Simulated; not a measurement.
## The (111)A surface of zinc-blende ZnSe, Zn-terminated, Cl on every top atom (bottom of the slab: 2 H on 4 bottom sites)

Level of theory: PBE (plane waves to 420 eV, PAW).

Slab: 38 atoms, 14.6 Å thick at the start with caps and adatoms; k 3x3x1, smearing 0.025 eV, dipole-corrected; 8 atoms held, the rest relaxed; start symmetry kept, larger cells not searched; no spin (no spin-polarised run to compare, though such a face may carry moments), no spin-orbit, no U. The slab shows no gap over 0.04 eV on its mesh. It is one candidate, not shown to be the stable structure of the face.

work function of the top face: 8.10 eV
energy released by relaxation: 0.95 eV
cost: very roughly 17 core-minutes
